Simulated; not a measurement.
Unnamed-code run on BaAlSiH (P3m1, 4 atoms in the cell): self-consistent single point.

Method: PBEsol, default PAW files made with PBE (plane waves; the unnamed code).

```
BaAlSiH
1.0
    4.31256     0.00000     0.00000
   -2.15628     3.73479     0.00000
    0.00000     0.00000     5.23624
Ba Al Si H
1 1 1 1
Direct
  0.00000   0.00000   0.00999
  0.66667   0.33333   0.46525
  0.33333   0.66667   0.54231
  0.66667   0.33333   0.13491
```

Reference input (self-consistent single point, DFT, PBEsol, plane waves, default PAW files made with PBE): basis.ecutwfc = 30.9 Ry; kpoints.mp_grid.grid = 7 7 5; hamiltonian.xc = pbesol; hamiltonian.pseudopotentials = {kind: paw} (the program's default PAW files); scf.occupations.method = fermi_dirac; scf.occupations.width = 0.0015 Ry. This run's input differs from it in these lines:

Unnamed-code input:
```diff
@@ -18,3 +18,3 @@
 scf:
-  occupations: { method: fermi_dirac, width: 0.0015 Ry }
+  occupations: { method: fermi_dirac, width: 0.0367 Ry }
 output:
```

Output, abridged:

```
SCF iter   1: F=—  HF=-7026.504109 eV  |F-HF|=—  |Δ(HF+E_count)|=         —  Δρ=6.81e-3  dr2=7.56e-2  ethr=1.77e-3  ⟨swp⟩=7.0  Hψ=3388  notcnv=0
all-band conjugate gradients solve this SCF's bands
preconditioner: auto → Kerker (q_TF=auto, 2.109 Å⁻¹)
SCF iter   2: F=—  HF=-7026.487711 eV  |F-HF|=—  |Δ(HF+E_count)|=   1.64e-2  Δρ=3.93e-3  dr2=2.70e-2  ethr=4.20e-4  ⟨swp⟩=1.0  Hψ=768  notcnv=0
SCF iter   3: F=—  HF=-7026.480521 eV  |F-HF|=—  |Δ(HF+E_count)|=   7.19e-3  Δρ=6.72e-4  dr2=4.56e-4  ethr=1.50e-4  ⟨swp⟩=2.2  Hψ=643  notcnv=0
SCF iter   4: F=—  HF=-7026.480528 eV  |F-HF|=—  |Δ(HF+E_count)|=   6.97e-6  Δρ=2.18e-4  dr2=8.71e-5  ethr=2.53e-6  ⟨swp⟩=2.2  Hψ=730  notcnv=0
SCF iter   5: F=—  HF=-7026.480498 eV  |F-HF|=—  |Δ(HF+E_count)|=   2.97e-5  Δρ=4.20e-5  dr2=3.00e-6  ethr=4.84e-7  ⟨swp⟩=2.7  Hψ=875  notcnv=0
SCF iter   6: F=—  HF=-7026.480498 eV  |F-HF|=—  |Δ(HF+E_count)|=   7.16e-8  Δρ=9.57e-6  dr2=2.31e-7  ethr=1.66e-8  ⟨swp⟩=2.0  Hψ=799  notcnv=0
SCF iter   7: F=-7026.480498 eV  HF=-7026.480498 eV  |F-HF|=1.03e-8  |Δ(HF+E_count)|=   3.16e-8  Δρ=2.55e-6  dr2=1.68e-8  ethr=5.56e-10  ⟨swp⟩=6.3  Hψ=2530  notcnv=0
SCF 1 converged in 7 iterations: F = -7026.480498 eV  dr2 = 1.68e-8
Free energy (F): -7026.480498 eV
Internal energy: -7025.602472 eV  (E = F + TS)
E sigma→0 (E₀):  -7026.041485 eV
Entropy (-TS):   -0.878026 eV (-219.506 meV/atom)
Fermi energy:    7.374590 eV
--- Forces (eV/Å), atoms counted from 1 ---
  atom   1  Ba    -0.00000000     0.00000000    -0.25378582
  atom   2  Al     0.00000000     0.00000000     0.31879084
  atom   3  Si    -0.00000000    -0.00000000     0.03456094
  atom   4  H     -0.00000000    -0.00000000    -0.09954691
--- Stress (GPa, compression-positive) ---
       -0.454798       0.000000      -0.000000
        0.000000      -0.454798      -0.000000
       -0.000000      -0.000000      -1.690852
  P = ⅓ Tr σ = -0.8668 GPa (-8.668 kbar)
  The stress holds the Pulay correction. Without it, at fixed plane waves, as pw.x and ABINIT print it: P = -0.9034 GPa
```

The run converged in 7 iterations. Against the reference run the free energy falls by 71.0 meV/atom, the pressure goes from -1.41 to -0.87 GPa and the largest force goes from 0.200 to 0.319 eV/Å.

The starting cell comes from a database of computed structures (which also holds hypothetical and non-ambient phases and stackings), without a prior relaxation at this level. Its lattice was rescaled by up to half a per cent. One atom was moved a little off its site on purpose. The unnamed code's pressure includes its estimate of the finite-basis (Pulay) stress.
